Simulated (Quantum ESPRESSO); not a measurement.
Density of states of the (001) slab of SiC (cut from a parent of space group no. 186; 12 atoms in the cell).

```yaml
crystal:
  lattice:
    - [3.07662, 0.00000, 0.00000]
    - [-1.53831, 2.66443, 0.00000]
    - [0.00000, 0.00000, 29.20540]
  atoms:
    - { symbol: Si, position: [0.31440, 0.66528, 0.44514] }
    - { symbol: Si, position: [0.65435, 0.33326, 0.70432] }
    - { symbol: Si, position: [0.65603, 0.32015, 0.35877] }
    - { symbol: Si, position: [0.33353, 0.67128, 0.62088] }
    - { symbol: Si, position: [0.00508, 0.99389, 0.27310] }
    - { symbol: Si, position: [0.99713, 0.00202, 0.53429] }
    - { symbol: C, position: [0.00081, 0.02423, 0.46917] }
    - { symbol: C, position: [0.01139, 0.00948, 0.72541] }
    - { symbol: C, position: [0.32967, 0.64404, 0.38053] }
    - { symbol: C, position: [0.68383, 0.34470, 0.64067] }
    - { symbol: C, position: [0.68182, 0.32884, 0.29415] }
    - { symbol: C, position: [0.33197, 0.66284, 0.55442] }
```

Method: PBE, GBRV 1.5 ultrasoft (PBE) pseudopotentials (plane waves; Quantum ESPRESSO).

SCF settings: ecutwfc = 40 Ry; ecutrho = 200 Ry; occupations = smearing; smearing = marzari-vanderbilt; degauss = 0.0036749 Ry; mixing_mode = local-TF; potentials = {Si: si_pbe_v1.uspp.F.UPF, C: c_pbe_v1.2.uspp.F.UPF}; K_POINTS = automatic 5 5 1 0 0 0; tefield = true; dipfield = true; edir = 3; emaxpos = 0.969; eopreg = 0.05; eamp = 0; conv_thr = 1e-08 Ry; mixing_beta = 0.3. Keys of the DOS step: nscf.calculation = nscf; nscf.occupations = tetrahedra_opt; nscf.nbnd = 36; nscf.startingwfc = random; nscf.diago_thr_init = 1e-06; nscf.diagonalization = cg; dos.x.fildos = dos.dat; dos.x.Emin = -15 eV; dos.x.Emax = 30 eV; dos.x.DeltaE = 0.1 eV.

The starting cell comes from a database of computed structures (which also holds hypothetical and non-ambient phases and stackings), without a prior relaxation at this level. The slab is cut from that crystal, and its faces are unrelaxed. Its atoms were displaced at random. Spin polarisation is off, though cut faces can carry moments; the slab shows no gap.

Total DOS (both spins), as means of the tabulated values in each energy bin; the zero is the program's Fermi level or highest filled level, and the curve is cut to this window:

```
E (eV) | states/eV/cell
    -7.80 | ############## 3.18
    -7.40 | ############## 3.26
    -7.00 | ################ 3.54
    -6.60 | ########## 2.36
    -6.20 | ########### 2.43
    -5.80 | #################### 4.57
    -5.40 | ############### 3.48
    -5.00 | ################# 3.95
    -4.60 | ################### 4.28
    -4.20 | ############################ 6.34
    -3.80 | ####################### 5.17
    -3.40 | ########################### 6.02
    -3.00 | ############################## 6.80
    -2.60 | ########################## 5.85
    -2.20 | ####################### 5.16
    -1.80 | ################## 4.06
    -1.40 | ############ 2.69
    -1.00 | ####### 1.49
    -0.60 | ##### 1.07
    -0.20 | ########### 2.58
     0.20 | ########################### 6.10
     0.60 |  0.00
     1.00 |  0.00
     1.40 |  0.01
     1.80 | ### 0.66
     2.20 | #### 0.98
     2.60 | ####### 1.64
```

Around zero the curve holds about 8.2 states/eV/cell.
